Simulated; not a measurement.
Take LiF in the rock salt structure (space group Fm-3m, No. 225) as the base.

```
CELL_PARAMETERS angstrom
      0.00000     2.03401     2.03401
      2.03401     0.00000     2.03401
      2.03401     2.03401     0.00000
ATOMIC_POSITIONS crystal
  Li 0.00000 0.00000 0.00000
  F  0.50000 0.50000 0.50000
```

Cartesian axes are those of the cell as printed.

All numbers come from PBE, PAW, 420 eV (no spin-orbit coupling).

Before the change:

- Band gap: 8.83 eV

Modification: biaxial strain −0.50 %, plane normal [001], relaxed out of plane (Cartesian); in-plane vectors clamped, the third vector and the atoms free.

How does this affect the band gap, out-of-plane strain and valence-band top at Γ?

The band gap goes up by 0.036 eV (8.83 eV → 8.86 eV); the out-of-plane strain is +0.43 %; the valence-band top at Γ (three highest levels, from the VBM) amounts to 0.00, -0.02, -0.02 eV.

No phonon test of stability was made.
